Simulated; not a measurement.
A frame of ab initio MD of a melt of carbon (C$_{138}$) on one leg of its quench (2756 K at the leg's start), 375 fs into this leg, kinetic temperature 2615 K, at a set volume. The leg lasts 0.4 ps and starts with fresh velocities, so the frame isn't in equilibrium. It is a model cell: composition and starting density were chosen by hand, and all elements were melted together.

```xyz
138
Lattice="10.7139 0.0000 0.0000 0.0000 10.7139 0.0000 0.0000 0.0000 10.7139" Properties=species:S:1:pos:R:3 pbc="T T T"
C      2.2407     2.2601     8.5582
C      0.7236     1.0261     9.7018
C      1.2883     5.4716    10.6201
C      7.7570     5.6701     2.1840
C      1.5468     5.2275     3.8679
C      3.8321     3.0619     1.2268
C      2.2588     9.3726     1.7424
C      8.3791     6.9651     4.8899
C      5.6116     7.5248     9.1594
C      3.8275     1.5967     3.9727
C      6.2338     8.8102    11.3571
C      3.7371     0.1598     3.1867
C      1.5658     4.8240     8.3599
C      2.8132     2.3436    10.2578
C      0.3412    -0.2476     3.1034
C      4.5682     4.0530     1.9574
C      8.0994     6.9922     8.7008
C      8.6846     8.0043     1.4728
C      6.9626     6.6822     5.2024
C     10.1050     7.6346     6.8514
C      9.5915     2.5710     6.2571
C      0.6285     3.2988     3.5778
C      3.1925     4.0293     7.0235
C     10.0711     4.2549     9.4564
C      2.2671     8.5000     7.9151
C      2.6356     2.3849     2.1015
C      6.7088     0.1272     9.6021
C      6.6226     5.0179     2.0707
C      9.9399     4.9342     0.9206
C      0.5950     5.1547     1.1895
C      5.4698     9.8899     0.3649
C      8.9135     2.0824     1.1922
C      7.6220     9.8611     9.1812
C      8.8040     8.4271     0.1416
C      8.1340    -0.0358     3.6405
C      1.3587     9.2800     8.7428
C      9.1197     2.6016     7.5372
C     10.2445     0.7928    10.5587
C      7.9982     4.6487    10.2335
C      6.9288     9.9231     4.3376
C      1.9547     1.3411     1.3454
C      9.9705     6.4413     2.9393
C      5.6598    10.7528     4.8976
C     10.1879    10.0616     5.3648
C      4.9363     8.3308     5.6481
C      1.8461     8.1678     0.8939
C      9.1591     5.6097     1.8581
C      6.6015     5.0453     8.6931
C      6.2589     7.4702     1.3535
C      3.1480    -0.0266     1.5751
C      0.3808     6.6786     6.9303
C      2.9693     8.7732     6.8093
C      6.2815     1.2162     3.7063
C      6.7050     5.3902     5.4301
C      5.3800     0.5938     7.5452
C      0.3772     6.6601     5.3931
C      7.6619     5.7086     9.2531
C      2.2697     0.9254     7.9519
C      9.4653     4.4149    -0.1498
C     10.2275     8.6148    10.1811
C      7.6269     0.9448     9.9897
C      9.8242     7.8469     2.5079
C      3.1095     0.6950     6.3748
C      2.7692     7.3115     0.9298
C      6.9163     7.6006     9.3002
C      9.8665    -0.1999     3.8685
C      5.9726     0.8106     6.2935
C      7.2390     3.0695     6.3710
C      4.9814     6.7675     1.5168
C      9.7475     6.2916     4.5273
C      5.5943     3.1633     2.5931
C      5.1896     1.9789     3.4779
C     10.2003     9.0289     8.8851
C      5.4056     5.4550     6.3498
C      3.9286     9.6817     3.7118
C      5.6384     4.6680     7.5956
C     10.4322     1.3848     4.5459
C      8.1798     2.5476     2.3687
C      9.1139     3.8211     5.5092
C      2.1368     3.3796     3.0858
C      0.7278     4.8425     9.5306
C      6.2760     2.2829     6.3093
C      3.4735     8.6201     2.6893
C      9.5324     3.8121     8.2045
C      3.8592     2.9905    10.6128
C      2.2412     6.8888     8.1744
C      6.8539     3.4477     1.9156
C      8.3520     2.2877    10.6173
C      3.0564     6.5453     5.4634
C      9.0957     7.8943     8.1293
C      1.0281     9.6199     2.4192
C      3.9521     5.4301     5.7996
C      3.9018     7.4917     1.8800
C      3.7203     1.7715     5.6648
C      1.4187     6.0425     7.5164
C     10.4714     1.5311     5.9799
C      0.6090     1.2190     2.0472
C      4.2201    10.5171     0.3936
C      8.5759     8.3153     5.1565
C      2.3254     6.4453    10.5143
C      3.4647    10.0233     6.1760
C      4.3476     3.6651     8.0042
C      0.7334     5.7278     2.6638
C      7.5857     7.1560     1.7048
C      9.3113     1.5272     9.6938
C      2.0634     3.5569     7.7932
C      7.2326     8.9983     5.2344
C      9.9311     4.7996     4.9262
C      7.5874     4.2502     5.6732
C     10.1930     1.2815     1.1768
C      1.6662     6.4037     4.8589
C      7.3283     3.3933    10.1774
C      3.1664     6.6982     9.3598
C      4.4205     9.8043     4.9666
C      0.3699     8.3447     2.0671
C      0.4423     8.3719     0.5832
C      3.4689     3.1724     5.6253
C      4.2256     0.1652     9.7241
C      1.2877     0.1928     8.7033
C      5.0750     0.6781     8.7371
C      6.2935     3.5714     9.3321
C      9.9080     0.2966     6.3055
C      0.1610     2.0169     3.3049
C      4.9843     3.2163     9.2359
C      6.2503     8.0556     5.4170
C      7.6183     1.2716     3.0384
C      9.2235     1.2990     8.2233
C      0.3400     4.3405     4.4202
C      5.2822     5.2181     1.6826
C      8.9744     9.5366     8.4189
C      7.5214     8.8025    10.3986
C      9.3607    -0.0589     7.5432
C      9.7772     8.7056     5.8259
C      4.3483     7.3907     9.1776
C      3.6453     7.5602     6.2225
C      1.6209     1.8089    10.6558
C      3.3703     4.4841     4.9283
C      2.7532     4.5216     3.5834
```

Level of theory: PBE, scalar-relativistic without spin-orbit coupling (plane waves to 420 eV, PAW). Sampling: the zone centre alone; Fermi-Dirac width 0.1 eV; no spin polarisation. One k-point is coarse where levels lie close to the Fermi energy, as here: forces can move by some tenths of an eV/Å on a denser mesh.

Problem. Give the forces on the atoms.

Solution. 
```csv
atom,Fx,Fy,Fz
C1,1.64,1.29,-1.50
C2,1.58,-0.93,4.32
C3,-0.28,0.11,2.90
C4,2.21,6.20,-2.33
C5,-3.35,6.33,0.17
C6,-1.67,1.68,4.85
C7,3.95,0.90,2.20
C8,0.73,1.15,0.83
C9,-3.39,-0.34,-0.26
C10,1.67,-3.31,-0.37
C11,2.23,0.61,-1.01
C12,-2.69,3.98,-2.97
C13,-2.24,-4.65,-2.45
C14,-7.58,-2.53,-8.69
C15,-0.83,2.91,-2.42
C16,1.08,-1.30,1.14
C17,-0.81,2.01,0.30
C18,3.36,-0.99,1.30
C19,3.28,2.62,-1.35
C20,-1.07,1.93,4.11
C21,-0.16,4.11,-2.16
C22,4.21,-2.52,-1.72
C23,4.63,-4.08,-0.17
C24,6.12,-1.63,-6.44
C25,-4.09,-1.44,1.97
C26,2.94,4.51,-0.40
C27,-2.26,0.17,-0.37
C28,0.79,-6.06,-2.40
C29,1.82,2.61,6.06
C30,1.89,2.57,1.79
C31,0.70,-0.81,0.58
C32,2.23,-0.26,3.57
C33,2.04,-3.65,3.55
C34,2.42,1.13,2.11
C35,0.20,2.01,-0.78
C36,-2.45,4.09,-2.28
C37,1.02,0.16,4.86
C38,0.31,2.29,-2.37
C39,3.32,0.10,0.02
C40,3.40,4.22,0.69
C41,-1.19,-0.67,2.46
C42,1.80,-2.62,1.08
C43,4.61,1.38,-0.59
C44,-1.90,-4.16,-0.79
C45,-1.47,-0.90,-0.99
C46,-2.18,7.72,-0.55
C47,-0.67,-1.22,4.22
C48,-5.96,-6.17,-3.50
C49,-0.92,2.48,-0.55
C50,-0.69,0.68,-0.22
C51,-4.63,2.96,-6.58
C52,2.35,0.93,-2.23
C53,-2.41,0.22,0.60
C54,-3.18,-2.25,3.55
C55,2.27,-0.47,-7.00
C56,1.07,0.58,-0.62
C57,1.06,-2.67,-0.18
C58,1.28,2.37,-1.51
C59,-7.85,0.95,0.53
C60,-2.35,-1.78,8.09
C61,2.90,2.64,1.59
C62,-1.38,-0.70,-2.95
C63,-1.55,-2.04,4.12
C64,2.16,-5.60,-0.69
C65,2.51,2.11,-0.12
C66,-0.97,1.78,5.07
C67,-1.59,1.78,0.77
C68,-1.70,2.46,-1.08
C69,6.42,-4.39,1.21
C70,-0.81,-2.21,1.20
C71,-1.30,-2.28,-0.04
C72,1.37,3.82,-2.85
C73,5.35,-3.67,2.25
C74,0.36,-3.24,0.10
C75,-2.32,-3.08,-5.68
C76,-1.33,3.65,-0.63
C77,1.06,-1.00,-6.45
C78,-4.41,-2.37,-1.68
C79,-2.35,3.32,-0.26
C80,-2.81,-3.84,-2.46
C81,-0.48,-1.19,-1.93
C82,-0.31,-5.64,-0.09
C83,0.37,0.31,-0.68
C84,-0.35,-1.21,-0.44
C85,5.20,0.68,-3.47
C86,1.39,3.24,0.25
C87,0.38,0.13,4.97
C88,-2.96,-2.21,-2.72
C89,-1.02,0.82,1.56
C90,0.94,0.50,-1.64
C91,0.57,-5.23,0.68
C92,-1.79,-0.60,-1.58
C93,-5.27,2.97,-0.01
C94,-3.21,1.33,-5.46
C95,2.90,-0.63,5.27
C96,-2.60,2.48,-4.21
C97,-2.81,-1.33,4.64
C98,0.01,1.11,-1.56
C99,-1.04,-0.63,0.89
C100,4.44,-1.68,0.07
C101,-1.34,2.17,-0.88
C102,4.14,3.58,-0.34
C103,-1.89,0.23,-2.91
C104,-2.90,-2.20,1.78
C105,-2.24,-2.88,-0.49
C106,-1.55,3.07,3.60
C107,4.06,-1.74,-1.93
C108,-2.55,0.25,-0.07
C109,3.43,-1.52,0.88
C110,-3.73,0.99,-2.88
C111,1.53,-0.78,0.35
C112,3.36,0.60,1.99
C113,-2.89,0.16,-1.36
C114,3.26,-2.58,7.83
C115,-3.54,1.92,-1.52
C116,0.10,0.24,-2.21
C117,0.04,1.96,2.96
C118,-0.81,1.38,0.79
C119,2.52,-3.60,-0.94
C120,-1.63,-2.31,6.35
C121,0.43,2.92,0.03
C122,1.20,-3.60,2.50
C123,0.24,0.41,3.59
C124,-6.09,-0.22,1.23
C125,-1.09,-5.31,1.15
C126,-0.32,-1.40,3.83
C127,-0.45,-0.11,1.55
C128,5.36,-0.94,-3.41
C129,-0.75,5.18,0.23
C130,-4.06,0.69,-2.82
C131,-2.10,-0.19,-3.32
C132,-0.90,5.85,1.20
C133,0.22,-0.68,-1.70
C134,2.16,-0.80,1.07
C135,1.84,6.15,-1.91
C136,2.61,-1.87,0.22
C137,3.00,-7.20,-2.60
C138,1.41,-0.74,2.12
```
(forces in eV/Å)
